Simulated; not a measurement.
## Unnamed-code run on HfO2 (Pca2_1, 12 atoms in the cell): self-consistent single point

Method of the run: PBE, PAW files (plane waves; the unnamed code).

Input as run:

Unnamed-code input:
```yaml
crystal:
  lattice:
    - [5.21739900, 0.00000000, 0.00000000]
    - [0.00000000, 5.02695400, 0.00000000]
    - [0.00000000, 0.00000000, 5.03588200]
  atoms:
    - { symbol: Hf, position: [0.03000000, 0.26700000, 0.25000000] }
    - { symbol: Hf, position: [0.97000000, 0.73300000, 0.75000000] }
    - { symbol: Hf, position: [0.53000000, 0.73300000, 0.25000000] }
    - { symbol: Hf, position: [0.47000000, 0.26700000, 0.75000000] }
    - { symbol: O, position: [0.36100000, 0.06800000, 0.10600000] }
    - { symbol: O, position: [0.63900000, 0.93200000, 0.60600000] }
    - { symbol: O, position: [0.86100000, 0.93200000, 0.10600000] }
    - { symbol: O, position: [0.13900000, 0.06800000, 0.60600000] }
    - { symbol: O, position: [0.22900000, 0.53700000, 0.00000000] }
    - { symbol: O, position: [0.77100000, 0.46300000, 0.50000000] }
    - { symbol: O, position: [0.72900000, 0.46300000, 0.00000000] }
    - { symbol: O, position: [0.27100000, 0.53700000, 0.50000000] }
basis:
  ecutwfc: 30.9 Ry
kpoints:
  mp_grid:
    grid: [4, 4, 4]
hamiltonian:
  xc: pbe
  pseudopotentials:
    paw: { folder: ./paw }
    kind: paw
scf:
  occupations:
    method: gaussian
    width: 0.0037 Ry
output:
  forces: true
  eigenvalues: true
  stress: true
```

Output (repeated stretches shortened):

```
WARN dft: RAYON_NUM_THREADS=1 ignored (pool sized by the plan → 1); use --threads N
Pseudopotentials: kind: paw
Pseudopotential: Hf, paw, valence charge 26
Pseudopotential: O, paw, valence charge 6
Crystal: 12 atoms, lattice volume = 132.079 Å³
Basis set: ecut = 420.4159175005146 eV, 2597 PW (Γ), exchange–correlation on 72×72×72 points (8 copies of the dense FFT grid, shifted against one another)
Bands: 92, of which v1, the nominal top of the filled ones, is band 76 counted from 1 (75 counted from 0)
Symmetry: 4 space group operations
Space group: Pca21 (ITA 29), of the structure as read, at distance tolerance 5.1e-5 Å
k-points: 27 of 64 (time reversal used)
Initial density: superposition of atomic densities (chi_scale 0.1, normalization cell, long waves kept (reshape's long-wave potential 0.01 eV rms))
Initial wavefunctions: pseudopotential atomic-orbital guess
Eigensolver: davidson
Functional: x = pbe(κ = 0.804, μ = 0.2195149727645171), c = pbe(β = 0.06672455060314922)
SCF iter   1: F=—  HF=-67451.966044 eV  |F-HF|=—  |Δ(HF+E_count)|=         —  Δρ=8.80e-2  dr2=7.93e0  ethr=3.10e-3  ⟨swp⟩=6.0  Hψ=7607  notcnv=0  defer=26
all-band conjugate gradients solve this SCF's bands
preconditioner: auto → Resta (q_TF=auto, 2.793 Å⁻¹)
SCF iter   2: F=—  HF=-67450.239785 eV  |F-HF|=—  |Δ(HF+E_count)|=    1.73e0  Δρ=4.35e-2  dr2=2.14e0  ethr=3.10e-3  ⟨swp⟩=2.0  Hψ=4965  notcnv=0  defer=265
SCF iter   3: F=—  HF=-67449.814577 eV  |F-HF|=—  |Δ(HF+E_count)|=   4.25e-1  Δρ=2.17e-2  dr2=5.35e-1  ethr=1.41e-3  ⟨swp⟩=2.0  Hψ=4005  notcnv=0  defer=265
SCF iter   4: F=—  HF=-67449.597752 eV  |F-HF|=—  |Δ(HF+E_count)|=   2.17e-1  Δρ=7.70e-3  dr2=5.27e-2  ethr=3.52e-4  ⟨swp⟩=2.7  Hψ=4489  notcnv=0  defer=265
SCF iter   5: F=—  HF=-67449.636298 eV  |F-HF|=—  |Δ(HF+E_count)|=   3.85e-2  Δρ=3.46e-3  dr2=1.29e-2  ethr=3.47e-5  ⟨swp⟩=2.3  Hψ=4241  notcnv=0  defer=265
SCF iter   6: F=—  HF=-67449.634627 eV  |F-HF|=—  |Δ(HF+E_count)|=   1.67e-3  Δρ=7.33e-4  dr2=5.67e-4  ethr=8.48e-6  ⟨swp⟩=2.0  Hψ=3864  notcnv=0  defer=265
SCF iter   7: F=—  HF=-67449.635991 eV  |F-HF|=—  |Δ(HF+E_count)|=   1.36e-3  Δρ=5.03e-4  dr2=2.32e-4  ethr=3.73e-7  ⟨swp⟩=2.0  Hψ=4295  notcnv=0  defer=265
SCF iter   8: F=—  HF=-67449.636164 eV  |F-HF|=—  |Δ(HF+E_count)|=   1.73e-4  Δρ=1.02e-4  dr2=9.73e-6  ethr=1.53e-7  ⟨swp⟩=2.0  Hψ=4271  notcnv=0  defer=265
SCF iter   9: F=—  HF=-67449.636051 eV  |F-HF|=—  |Δ(HF+E_count)|=   1.13e-4  Δρ=9.04e-5  dr2=8.30e-6  ethr=6.40e-9  ⟨swp⟩=2.3  Hψ=4588  notcnv=0  defer=265
SCF iter  10: F=—  HF=-67449.636050 eV  |F-HF|=—  |Δ(HF+E_count)|=   1.05e-6  Δρ=1.37e-5  dr2=1.44e-7  ethr=5.46e-9  ⟨swp⟩=2.0  Hψ=3853  notcnv=0  defer=265
SCF iter  11: F=-67449.636050 eV  HF=-67449.636050 eV  |F-HF|=9.31e-10  |Δ(HF+E_count)|=   1.98e-7  Δρ=2.32e-6  dr2=6.92e-9  ethr=6.58e-11  ⟨swp⟩=12.3  Hψ=12812  notcnv=0
SCF 1 converged in 11 iterations: F = -67449.636050 eV  dr2 = 6.92e-9
SCF converged after 11 iterations
Free energy (F): -67449.636050 eV
Harris-Foulkes:  -67449.636050 eV  (|F-HF|=9.31e-10)
Internal energy: -67449.636050 eV  (E = F + TS)
E sigma→0 (E₀):  -67449.636050 eV
Fermi energy:    16.235277 eV
--- Per-component energies (eV) ---
  E_band       = -21.161885
  E_kinetic    = 2979.961260
  E_local      = -28381.037767  (includes V_loc(G=0)·N_el)
  E_nonlocal   = 677.102714
  E_hartree    = 13530.668732
  E_xc         = -1641.279062
  E_vxc        = -1753.652918  (∫ρ·V_xc dr)
  E_paw        = -32104.728906  (= ΣΔE_a)
  E_vpaw       = -604.881796  (= ΣTr[D̂ρ^β])
  E_aug_tail   = 0.006382  (compensation charges beyond the density's cutoff)
  E_ewald      = -22510.329403
  E_smearing   = -0.000000  (= −TS)
  E_closure    = -0.000000  (closes the sum)
  Σ components = -67449.636050   (vs F -67449.636050, Δ=0.00e0)
--- Forces (eV/Å), atoms counted from 1 ---
  atom   1  Hf     0.05092328    -0.19150194    -0.11929742
  atom   2  Hf    -0.05092328     0.19150194    -0.11929742
  atom   3  Hf     0.05092328     0.19150194    -0.11929742
  atom   4  Hf    -0.05092328    -0.19150194    -0.11929742
  atom   5  O      0.19145889    -0.07620459     0.01727931
  atom   6  O     -0.19145889     0.07620459     0.01727931
  atom   7  O      0.19145889     0.07620459     0.01727931
  atom   8  O     -0.19145889    -0.07620459     0.01727931
  atom   9  O      0.13658855     0.07662292     0.10205169
  atom  10  O     -0.13658855    -0.07662292     0.10205169
  atom  11  O      0.13658855    -0.07662292     0.10205169
  atom  12  O     -0.13658855     0.07662292     0.10205169
  max |Σ_I F_I| component: 1.34e-4 eV/Å
--- Stress (GPa, compression-positive) ---
        9.794580       0.000000       0.000000
        0.000000       8.440002       0.000000
        0.000000       0.000000       9.300271
  P = ⅓ Tr σ = 9.1783 GPa (91.783 kbar)
  The stress holds the Pulay correction. Without it, at fixed plane waves, as pw.x and ABINIT print it: P = 8.6513 GPa
--- Band table (eV; the first three rows and the last of 27) ---
  k-point 0: bands = ["-46.4176", "-46.3971", "-46.3970", "-46.3952", "-15.4973", "-15.4726", "-15.4720", "-15.1973", "-15.1566", "-15.1327", "-15.1175", "-15.1155", "-15.1008", "-14.9907", "-14.9853", "-14.9838", "-4.3298", "-2.9093", "-2.7258", [...]
  k-point 1: bands = ["-46.4143", "-46.3985", "-46.3971", "-46.3970", "-15.4407", "-15.4373", "-15.4260", "-15.2532", "-15.1642", "-15.1454", "-15.1343", "-15.1206", "-15.0736", "-15.0388", "-15.0083", "-15.0030", "-4.0633", "-2.8731", "-2.8276", [...]
  k-point 2: bands = ["-46.4064", "-46.4064", "-46.3971", "-46.3971", "-15.3572", "-15.3572", "-15.3379", "-15.3379", "-15.2264", "-15.2264", "-15.1271", "-15.1271", "-15.0459", "-15.0459", "-15.0395", "-15.0395", "-3.4132", "-3.4132", "-2.7975", [...]
  k-point 26: bands = ["-46.4017", "-46.4017", "-46.4017", "-46.4017", "-15.4721", "-15.4721", "-15.4721", "-15.4721", "-15.0619", "-15.0619", "-15.0619", "-15.0619", "-15.0282", "-15.0282", "-15.0282", "-15.0282", "-3.2097", "-3.2097", "-3.2097", [...]
```

The run converged in 11 iterations.

The starting cell was generated: these elements placed on a structure prototype, without a prior relaxation; it need not be a known phase or ordering of this composition. Its lattice was rescaled by a random factor within 2.5 % of one. Spin-orbit coupling is off. With a pressure of about 9 GPa the cell is away from its equilibrium volume at this level. The unnamed code's pressure includes its estimate of the finite-basis (Pulay) stress. Without the estimate this run gives 8.65 GPa.
